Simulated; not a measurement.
Worked sum: formation energy of MgB12 (Fm-3m) from the elements

Consider the formation energy of MgB12 (Fm-3m) from the elements. Reaction: Mg (hcp) + 12 B (R-3m) → MgB12 (Fm-3m). The sign is products less reactants. The value is per atom of the solid.

MgB12 (Fm-3m), 13 atoms in the cell; this is a cell from a database of computed structures that this text hasn't matched to a measured one. Conventional cell: a = 7.434 Å, b = 7.434 Å, c = 7.434 Å, α = 90.00°, β = 90.00°, γ = 90.00°.

Setting: static, neutral cells (PAW) whose structures rest at the PBE level. The program runs with its default PAW set. A dispersion term (D3(BJ), or D4 for r2SCAN) was computed beside these levels and is taken off wherever the name lacks it.

Total energies of the cells in eV, at zero smearing width. They compare only within one column; the weights balance every element.

| cell | atoms | weight | PBE |
|---|---|---|---|
| MgB12 (Fm-3m) | 13 | +2 | -3794.81781 |
| Mg (hcp) | 2 | −1 | -3847.60604 |
| B (R-3m) | 12 | −2 | -1870.97243 |

PBE: 2 × (-3794.81781) − (-3847.60604) − 2 × (-1870.97243) = -0.085 eV; dividing by 26 atoms gives 0.00 eV/atom.

What follows from the PBE value: A formula unit of MgB12 has 13 atoms, so it forms with -0.0033 × 13 = -0.043 eV, or -4.1 kJ/mol at 96.485 kJ/mol per eV.
